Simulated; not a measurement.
Worked example: self-consistent single point of KHgAs (P6_3/mmc, 6 atoms in the cell) in the unnamed code.

Method: r2SCAN, default PAW files made with PBE (plane waves; the unnamed code).

```
CELL_PARAMETERS angstrom
      4.50600     0.00000     0.00000
     -2.25300     3.90231     0.00000
      0.00000     0.00000     9.97600
ATOMIC_POSITIONS crystal
  As 0.33333 0.66667 0.25000
  As 0.66667 0.33333 0.75000
  Hg 0.33333 0.66667 0.75000
  Hg 0.66667 0.33333 0.25000
  K  0.00000 0.00000 0.00000
  K  0.00000 0.00000 0.50000
```

Reference input (self-consistent single point, DFT, r2SCAN, plane waves, default PAW files made with PBE): basis.ecutwfc = 36.7 Ry; kpoints.mp_grid.grid = 6 6 3; hamiltonian.xc = r2scan; hamiltonian.pseudopotentials = {kind: paw} (the program's default PAW files); scf.occupations.method = fermi_dirac; scf.occupations.width = 0.0073 Ry. This run's input differs from it in these lines:

Unnamed-code input:
```diff
@@ -13,3 +13,3 @@
 basis:
-  ecutwfc: 36.7 Ry
+  ecutwfc: 25.7 Ry
 kpoints:
```

Output, abridged:

```
SCF iter   1: F=—  HF=-40472.417182 eV  |F-HF|=—  |Δ(HF+E_count)|=         —  Δρ=5.18e-3  dr2=3.73e-2  dr2_τ=2.71e-2  ethr=1.77e-3  ⟨swp⟩=7.2  Hψ=2791  notcnv=0  defer=3
all-band conjugate gradients solve this SCF's bands
preconditioner: auto → LDOS
SCF iter   2: F=—  HF=-40472.453664 eV  |F-HF|=—  |Δ(HF+E_count)|=   3.65e-2  Δρ=3.71e-3  dr2=2.40e-2  dr2_τ=3.51e-3  ethr=4.24e-5  ⟨swp⟩=2.0  Hψ=1547  notcnv=0  defer=21
SCF iter   3: F=—  HF=-40472.443625 eV  |F-HF|=—  |Δ(HF+E_count)|=   1.00e-2  Δρ=5.74e-4  dr2=6.06e-4  dr2_τ=6.71e-5  ethr=2.73e-5  ⟨swp⟩=2.0  Hψ=1313  notcnv=0  defer=21
SCF iter   4: F=—  HF=-40472.443481 eV  |F-HF|=—  |Δ(HF+E_count)|=   1.44e-4  Δρ=8.74e-5  dr2=6.52e-6  dr2_τ=1.08e-6  ethr=6.89e-7  ⟨swp⟩=3.0  Hψ=1203  notcnv=0  defer=21
SCF iter   5: F=—  HF=-40472.443503 eV  |F-HF|=—  |Δ(HF+E_count)|=   2.17e-5  Δρ=1.69e-5  dr2=3.87e-7  dr2_τ=3.51e-8  ethr=7.41e-9  ⟨swp⟩=2.0  Hψ=980  notcnv=0  defer=21
SCF iter   6: F=-40472.443503 eV  HF=-40472.443503 eV  |F-HF|=1.05e-8  |Δ(HF+E_count)|=   2.93e-7  Δρ=3.78e-6  dr2=2.01e-8  dr2_τ=3.37e-9  ethr=1.14e-10  ⟨swp⟩=10.6  Hψ=2917  notcnv=0
SCF 1 converged in 6 iterations: F = -40472.443503 eV  dr2 = 2.01e-8
Free energy (F): -40472.443503 eV
Internal energy: -40472.427748 eV  (E = F + TS)
E sigma→0 (E₀):  -40472.435626 eV
Entropy (-TS):   -0.015755 eV (-2.626 meV/atom)
Fermi energy:    7.982361 eV
--- Forces (eV/Å), atoms counted from 1 ---
  atom   1  As     0.00000000    -0.00000000     0.00000000
   [... zero for the other atoms too ...]
--- Stress (GPa, compression-positive) ---
        1.664430      -0.000000       0.000000
       -0.000000       1.664430       0.000000
        0.000000       0.000000       0.195310
  P = ⅓ Tr σ = 1.1747 GPa (11.747 kbar)
  The stress holds the Pulay correction. Without it, at fixed plane waves, as pw.x and ABINIT print it: P = 0.8426 GPa
```

The run converged in 6 iterations. Against the reference run the free energy goes up by 7.2 meV/atom and the pressure hardly changes (1.15 to 1.17 GPa).

The starting cell comes from a database of published, mostly measured structures (it also holds non-ambient and calculated ones), without a prior relaxation at this level. Spin-orbit coupling is off. The unnamed code's pressure includes its estimate of the finite-basis (Pulay) stress. The cutoff lies below the one recommended for these files. A gap is left out here, as mesh or smearing make it unsure.
